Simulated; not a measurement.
**(Si,Sn): Sn₃Si**

A 32-atom cell of (Si,Sn) started in the diamond structure, site fractions Si 0.250, Sn 0.750, short-range order 0.00 among the nearest mixed sites (0 is random, a negative value favours unlike neighbours), space group P1 at the end, its cell sheared by up to 6° against the end member's.

Calculation: PBE (plane waves to 420 eV, PAW). Spin–orbit coupling is left out. Its k-point mesh 3×3×3, Fermi–Dirac width 0.01 eV.

The volume per atom comes out as 28.18 Å³. The Sn–Sn bonds (within 1.22 times the sum of covalent radii) comes out as 3.135 Å on average, from 2.927 to 3.389 (47), the Si–Sn bonds (within 1.22 times the sum of covalent radii) comes out as 2.722 Å on average, from 2.651 to 2.955 (26) and the Si–Si bonds (within 1.22 times the sum of covalent radii) comes out as 2.366 Å on average, from 2.351 to 2.387 (4). The check of the structure type is not passed: over a tenth of the atoms count other neighbours than the ideal type within 1.2 times their shortest bond (scaled by covalent radii), so no mixing enthalpy is given and the PBE gap over the mesh and listed points off it is closed or nearly so.

```
CELL_PARAMETERS angstrom
     -6.56269     5.70043     6.43208
      5.78504    -5.71855     5.72745
      6.91619     6.02774    -6.46674
ATOMIC_POSITIONS crystal
  Sn 0.04160 0.36183 0.86487
  Si 0.96109 0.51291 0.39499
  Sn 0.09484 0.78008 0.21354
  Sn 0.25256 0.11172 0.73255
  Si 0.96829 0.02071 0.97267
  Sn 0.29484 0.27988 0.44093
  Sn 0.24998 0.49099 0.20200
  Sn 0.51084 0.78703 0.84930
  Sn 0.10835 0.69448 0.88961
  Sn 0.52917 0.00803 0.56771
  Si 0.44161 0.15739 0.18147
  Sn 0.60770 0.50796 0.78694
  Sn 0.68803 0.47358 0.06745
  Si 0.68720 0.69484 0.46377
  Sn 0.79442 0.07297 0.47859
  Sn 0.79244 0.17387 0.92468
  Sn 0.52788 0.67544 0.17596
  Sn 0.18673 0.75891 0.68208
  Si 0.26894 0.03089 0.49511
  Sn 0.51681 0.12305 0.98176
  Si 0.23867 0.20979 0.16861
  Sn 0.28144 0.44827 0.79363
  Sn 0.48174 0.68196 0.54432
  Sn 0.83655 0.94976 0.15868
  Sn 0.39720 0.89948 0.22199
  Sn 0.74868 0.35217 0.65460
  Sn 0.70928 0.42915 0.41186
  Si 0.90447 0.76116 0.94767
  Sn 0.90983 0.80137 0.37992
  Sn 0.95251 0.97240 0.71262
  Sn 0.03466 0.29637 0.45343
  Si 0.98164 0.48156 0.18668
```
